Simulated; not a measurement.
# A constructed model of the (111) surface of fcc Rh, p(2x2), one Rh adatom (bottom of the slab: a bare face, its two planes held)

Computed with PBE (plane waves to 420 eV, PAW).

Set-up: 25 atoms, 13.6 Å thick at the start with caps and adatoms (thin: gaps and levels are the slab's own); mesh 8x8x1; 0.1 eV smearing; dipole correction on; 8 atoms held, the rest relaxed (the adatom was set too high at the start and sank 0.63 Å, so the energy released mostly reflects that starting height); start symmetry kept, larger cells not searched; no spin, no spin-orbit, no U. In PBE it lies 0.18 eV a 1x1 cell over the lowest computed structure of the same composition (one added row of Rh in 4).

```json
{
 "work_function_of_the_top_face": "3.97 eV",
 "energy_released_by_relaxation": "1.25 eV",
 "cost": "around 19 core-minutes (rough)"
}
```
